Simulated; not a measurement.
BeSe under load (space group F-43m), r2SCAN with spin-orbit coupling, rigid bands run with an electronic-structure code. Condition of this run: hydrostatic pressure -2 GPa (the target of the relaxation). Band gap 3.04 eV, N_c = 1.95e19 cm⁻³ and N_v = 2.47e19 cm⁻³ at 300 K, conductivity masses of 0.361 mₑ (electrons) and 0.604 mₑ (holes). Take k_BT = 0.02585 eV.

Task: What thermal injection velocity √(2k_BT/πm) limits a ballistic channel?

Result: 8.95e6 cm/s for electrons and 6.92e6 cm/s for holes, a ratio of √(m_h/m_e) = 1.29, for dilute carriers.

Task: A film of it is 5 nm thick. Estimate the confinement energies in an infinite well.

Result: ħ²π²/(2m t²) = 0.376 eV·nm²/(m/mₑ × t²) gives 41.7 meV for electrons and 24.9 meV for holes, so the gap would widen to about 3.11 eV. Finite barriers and nonparabolic bands lower this, and with several valleys or bands the heaviest mass along the normal sets the lowest level, not this average.

Task: Find the intrinsic carrier density and the intrinsic Fermi level.

Result: n_i = √(N_c N_v) exp(−E_g/2k_BT) = 2.19e19 × exp(−58.80) = 6.4e-7 cm⁻³. The level lies (k_BT/2) ln(N_v/N_c) = 3 meV from mid-gap (positive towards the conduction band). Each 0.1 eV added to the gap lowers n_i by a factor of 6.9.

Rigid bands with the computed gap; masses take one relaxation time for all states.
